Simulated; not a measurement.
# A computed series for Cs2AgBiBr6: pressure series

Take Cs2AgBiBr6 (space group Fm-3m, No. 225) as the base.

```xyz
10
Lattice="0.0000 5.4982 5.4982 5.4982 0.0000 5.4982 5.4982 5.4982 0.0000" Properties=species:S:1:pos:R:3 pbc="T T T"
Bi     0.0000     0.0000     0.0000
Ag     5.4982     5.4982     5.4982
Cs     2.7491     2.7491     2.7491
Cs     8.2472     8.2472     8.2472
Br     5.4982     2.8090     5.4982
Br     8.1873     5.4982     5.4982
Br     5.4982     8.1873     5.4982
Br     2.8090     5.4982     5.4982
Br     5.4982     5.4982     2.8090
Br     5.4982     5.4982     8.1873
```

Cell and atoms are relaxed at each pressure.

Computed with an electronic-structure code, LDA, PAW, cutoff 420 eV, scalar-relativistic without spin-orbit coupling.

```json
[
 {"case": "base", "shortest interatomic distance": "2.689 Å", "band gap": "0.94 eV", "smallest direct gap": "2.20 eV", "width of the top valence band": "1.40 eV"},
 {"case": "pressure −2 GPa", "shortest interatomic distance": "2.775 Å", "band gap": "1.06 eV", "smallest direct gap": "2.16 eV", "width of the top valence band": "1.17 eV"},
 {"case": "pressure −1 GPa", "shortest interatomic distance": "2.726 Å", "band gap": "0.99 eV", "smallest direct gap": "2.17 eV", "width of the top valence band": "1.29 eV"},
 {"case": "pressure 0.3 GPa", "shortest interatomic distance": "2.679 Å", "band gap": "0.92 eV", "smallest direct gap": "2.20 eV", "width of the top valence band": "1.43 eV"},
 {"case": "pressure 0.7 GPa", "shortest interatomic distance": "2.667 Å", "band gap": "0.91 eV", "smallest direct gap": "2.21 eV", "width of the top valence band": "1.47 eV"},
 {"case": "pressure 1.5 GPa", "shortest interatomic distance": "2.645 Å", "band gap": "0.87 eV", "smallest direct gap": "2.23 eV", "width of the top valence band": "1.54 eV"},
 {"case": "pressure 3 GPa", "shortest interatomic distance": "2.611 Å", "band gap": "___", "smallest direct gap": "2.25 eV", "width of the top valence band": "1.67 eV"},
 {"case": "pressure 5 GPa", "shortest interatomic distance": "2.574 Å", "band gap": "0.74 eV", "smallest direct gap": "2.25 eV", "width of the top valence band": "1.82 eV"},
 {"case": "pressure 7.5 GPa", "shortest interatomic distance": "2.536 Å", "band gap": "0.65 eV", "smallest direct gap": "2.25 eV", "width of the top valence band": "1.98 eV"},
 {"case": "pressure 10 GPa", "shortest interatomic distance": "2.505 Å", "band gap": "0.58 eV", "smallest direct gap": "2.23 eV", "width of the top valence band": "___"}
]
```

Question: Some entries are withheld; estimate them.

Answer: 
- pressure 3 GPa, band gap: 0.81 eV
- pressure 10 GPa, width of the top valence band: 2.13 eV

Spin-orbit coupling, missing from the scalar runs, can matter with Bi. Load acts through the strain it causes; cell and atoms are relaxed under it. Stability against distortions was not tested. Competing high-pressure phases were not computed.
